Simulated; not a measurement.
**A computed series for Na2CO3: pressure series**

Take Na2CO3 (space group C2/m, No. 12; a = 8.844 Å, b = 5.282 Å, c = 6.022 Å, α = γ = 90.00°, β = 102.76°) as the base.

Cell and atoms are relaxed at each pressure.

Calculations: PBEsol (PAW; 420 eV plane waves; spin-orbit coupling left out).

Notes on the quantities. enthalpy: H = E + PV relative to the base's energy.

| change | band gap | enthalpy | volume per atom |
|---|---|---|---|
| base | 3.95 eV | – | 11.43 Å³ |
| pressure −2 GPa | 3.62 eV | -0.15 eV/atom | 12.14 Å³ |
| pressure −1 GPa | 3.81 eV | -0.07 eV/atom | 11.74 Å³ |
| pressure 1.8 GPa | 4.16 eV | +0.13 eV/atom | 11.00 Å³ |
| pressure 4.2 GPa | 4.38 eV | +0.29 eV/atom | 10.56 Å³ |

Load acts through the strain it causes; cell and atoms are relaxed under it. Stability against distortions was not tested.
